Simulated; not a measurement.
Base system: C in the diamond structure (space group Fd-3m, No. 227).

```
CELL_PARAMETERS angstrom
      0.00000     1.78578     1.78578
      1.78578     0.00000     1.78578
      1.78578     1.78578     0.00000
ATOMIC_POSITIONS crystal
  C  0.50000 0.50000 0.50000
  C  0.75000 0.75000 0.75000
```

Cartesian axes are those of the cell as printed.

All numbers come from an electronic-structure code, PBE, PAW, cutoff 420 eV, scalar-relativistic without spin-orbit coupling.

Base values:

The pressure is 0.01 GPa.

Modification: tensor shear ε_xy = +1.01 % (engineering shear γ = 0.0202), atoms relaxed at fixed cell.

Task: How does this affect the energy relative to the base and pressure?

Result: The energy grows by 4.0 meV/atom; the pressure (mean of the normal stresses, compression positive) goes up by 0.19 GPa to 0.20 GPa.

The cells carry an imposed strain or load. Stability against distortions was not tested.
